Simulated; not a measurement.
The starting structures come from a database of crystals and need not be the phases stable at ambient conditions.

Tunnelling through a barrier is set by its complex band structure: the current falls as exp(−2κd) with the smallest κ.

Input:

```xyz
2
Lattice="4.5196 0.0000 0.0000 0.0000 4.5196 0.0000 2.2598 -2.2598 3.1959" Properties=species:S:1:pos:R:3 pbc="T T T"
Ca     0.0000     0.0000     0.0000
Te     2.2598     2.2598     0.0000
```

The cell is taken as given.

Transport runs along the normal of the first two printed cell vectors, the (001) plane of the conventional cell.

No gap correction and no spin-orbit coupling; mid-gap is the computed energy nearest the middle.

### Question
Predict the band gap and the smallest decay constant κ at mid-gap from r2SCAN.

### Answer
Gap 1.97 eV on a 10×10×10 mesh; κ = 0.168 1/Å, at the zone centre.
